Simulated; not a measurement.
The parent structure is MgSe in the rock salt structure (space group Fm-3m, No. 225; a = 5.4733 Å).

Levels (PAW, earlier PAW set): r2SCAN (500 eV, no spin-orbit coupling); HSE06+SOC (420 eV, noncollinear with spin-orbit coupling).

The geometry is relaxed with r2SCAN.

```
Quantity                                   Result
----------------------------  -------------------
r2SCAN band gap                           2.48 eV
r2SCAN valence-band top at Γ  0.00, 0.00, 0.00 eV
```

Question: Predict the band gap and valence-band top at Γ from HSE06+SOC.

Answer: The band gap grows by 0.021 eV (2.48 eV → 2.51 eV); the valence-band top at Γ (three highest Kramers pairs, from the VBM) goes from 0.00, 0.00, 0.00 eV to 0.00, 0.00, -0.46 eV. The threefold valence maximum splits by Δso ≈ 0.46 eV.

Single points use the geometry relaxed with r2SCAN. HSE06 gaps are upper bounds (no full band path). Differences between runs with and without spin-orbit coupling are approximate. Whether these cells are dynamically stable was not tested.
